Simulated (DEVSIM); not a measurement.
Device: Au/Ta2O5/SiO2/n-Si capacitor, at 300 K.

```
layer (left to right)  material  thickness (nm)  Nd (cm⁻³)
---------------------  --------  --------------  ---------
1                         Ta2O5            5.20          -
2                          SiO2            1.20          -
3                            Si             440     1.7e18
```

Metal gate on the left, work function 5.1 eV. Fixed charge at the semiconductor interface 1.3e10 cm⁻² (in units of +e); interface traps 2e12 cm⁻² eV⁻¹, uniform in energy, neutral level at 0.7 of the gap above the valence band.

The device is made up for the run: typed textbook-type constants, with dimensions and the other settings drawn at random. Values at 300 K.

| parameter | Ta2O5 | SiO2 | Si |
|---|---|---|---|
| gap (eV) | 4.4 | 9 | 1.124 |
| affinity (eV) | 3.3 | 0.9 | 4.05 |
| permittivity | 24 | 3.9 | 11.7 |
| Nc (cm⁻³) | - | - | 2.86e19 |
| Nv (cm⁻³) | - | - | 3.1e19 |

DEVSIM, 1D Poisson equation in equilibrium, Boltzmann statistics, complete ionisation; no quantum confinement or tunnelling. Metal contacts follow the ideal Schottky-Mott rule: no Fermi-level pinning, no interface dipoles.

Q: Tabulate band edges, carrier densities and field at 0.2 V on the gate.

A: Energies count from the Fermi level of the right contact; mesh points crowd at the junctions.

```csv
x (μm),Ec (eV),Ev (eV),n (cm⁻³),p (cm⁻³),field (V/cm)
0.000,1.600,-2.800,< 1e2,< 1e2,-260000
0.0009014,1.577,-2.823,< 1e2,< 1e2,-260000
0.002180,1.543,-2.857,< 1e2,< 1e2,-260000
0.003680,1.504,-2.896,< 1e2,< 1e2,-260000
0.005034,1.469,-2.931,< 1e2,< 1e2,-260000
0.005650,3.793,-5.207,< 1e2,< 1e2,-1600000
0.006124,3.717,-5.283,< 1e2,< 1e2,-1600000
0.007303,0.483,-0.641,2.2e11,5.2e8,-450000
0.009295,0.398,-0.726,5.8e12,2.0e7,-400000
0.01294,0.271,-0.853,8.0e14,150000,-300000
0.01986,0.125,-0.999,2.3e17,510,-120000
0.04038,0.073,-1.051,1.7e18,< 1e2,-340
0.07194,0.073,-1.051,1.7e18,< 1e2,≈ 0
0.1318,0.073,-1.051,1.7e18,< 1e2,≈ 0
0.2843,0.073,-1.051,1.7e18,< 1e2,≈ 0
0.3615,0.073,-1.051,1.7e18,< 1e2,≈ 0
0.4022,0.073,-1.051,1.7e18,< 1e2,≈ 0
0.4237,0.073,-1.051,1.7e18,< 1e2,≈ 0
0.4376,0.073,-1.051,1.7e18,< 1e2,≈ 0
0.4423,0.073,-1.051,1.7e18,< 1e2,≈ 0
0.4448,0.073,-1.051,1.7e18,< 1e2,≈ 0
0.4464,0.073,-1.051,1.7e18,< 1e2,≈ 0
```
